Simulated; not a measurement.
The reference is ZnCu₂SnSe₄ (space group I-4, No. 82; a = 5.764 Å, c = 11.526 Å).

Level of theory: PBE (PAW; 420 eV plane waves; without spin-orbit coupling).

Base values:

The lattice parameter a is 5.764 Å, the smallest direct gap is zero and the band gap comes out as zero. The c/a ratio comes out as 2.000 and the gap character comes out as absent.

One thing is altered: Br takes the place of Se on all its sites; the structure is relaxed again.

Problem. What happens to the lattice parameter a?

Solution. The lattice parameter a goes up by 1.057 Å, from 5.764 Å to 6.821 Å.

Problem. Predict the new smallest direct gap.

Solution. The smallest direct gap becomes 0.93 eV (base: zero).

Problem. What happens to the band gap?

Solution. The band gap goes from zero to 0.52 eV.

Problem. Estimate the effect on the c/a ratio.

Solution. The c/a ratio drops by 0.388, from 2.000 to 1.612.

Problem. What does the calculation give for the gap character after the change?

Solution. The gap character becomes indirect, M → P (base: absent).

No phonon test of stability was made. As relaxed here, ZnCu2SnBr4 is a hypothetical phase, not in the database extracts checked. No Hubbard U is applied. The final runs are not spin-polarised. ZnCu2SnBr4 changed shape or symmetry markedly on relaxing and may have left the parent's structure type. Gaps under 0.05 eV, about the width of the smearing, are given as zero. The zero or small gap of ZnCu2SnSe4 can change with the level of theory.
